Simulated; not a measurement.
## H on the 1x1 (100) surface of rock-salt MgO (cut with top plane Mg + O), one in a 2x2 cell, started at the site 'bridge Mg-O (span 2.1 Å)'

Host crystal: rock-salt MgO, with a band gap (PBE, scalar-relativistic without spin-orbit coupling).

These are PBE (plane waves to 420 eV, PAW) values and carry that method's errors.

Model: 33-atom slab, 6.4 Å thick at the start under the adsorbate (thin: gaps and levels are the slab's own), 3x3x1 mesh, Fermi-Dirac 0.01 eV, dipole correction, 16 atoms held, the rest relaxed; symmetry of the start imposed; spin-polarised, ending with about 1.0 μB a cell; orders that need a larger cell were not tried, no spin-orbit, no U, no dispersion correction. At the end it still sits between an O and a Mg atom, with no normal O–H or Mg–H bond formed. In PBE this state lies 0.29 eV over the lowest of the starts that converged ('top O').

```json
{
 "adsorption energy against ½ H2(g)": "2.11 eV",
 "change_of_the_step_from_the_bottom_to_the_top_vacuum_level_against_the_clean_slab": "0.74 eV",
 "energy_released_by_relaxation": "0.24 eV",
 "height of the binding atom over the mean of the host atoms within 0.3 Å of the top one": "1.653 Å",
 "magnetic_moment_of_the_cell": "1.00 μB",
 "nearest_host_atoms_of_the_binding_atom": "O at 1.80 Å, Mg at 2.17 Å, Mg at 2.81 Å",
 "largest_move_of_a_host_atom": "0.05 Å",
 "cost": "about 7 core-minutes (a rough figure)"
}
```

A negative adsorption energy means that the adsorbate is more stable on the surface than in its reference.
